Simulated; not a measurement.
BaHCl (P4/nmm, No. 129, 6 atoms in the cell; start mp-23861), treated with PBEsol (PAW).

Numerical settings: plane-wave cutoff 500 eV, 10×10×6 k mesh (along the axes of the cell as run), Fermi–Dirac smearing 0.05 eV, scalar-relativistic PAW data made under PBE.

Cell (relaxed at this level):

Space group P4/nmm, origin choice 1 (No. 129); a = b = 4.341 Å, c = 7.069 Å, α = β = γ = 90.00°

```
atom  site  symmetry       x       y       z
----  ----  --------  ------  ------  ------
Ba      2c       4mm  0.5000  0.0000  0.2082
H       2a      -4m2  0.0000  0.0000  0.0000
Cl      2c       4mm  0.0000  0.5000  0.3426
```

Problem. Predict the band gap.

Solution. 
- band gap = 3.02 eV (on the SCF k mesh)

Note: the relaxation could not lower the start's symmetry, so the cell can be a saddle point above a distorted one.

Spin–orbit coupling is not included.

A start named mp-… is a Materials Project structure, which need not be a measured phase.
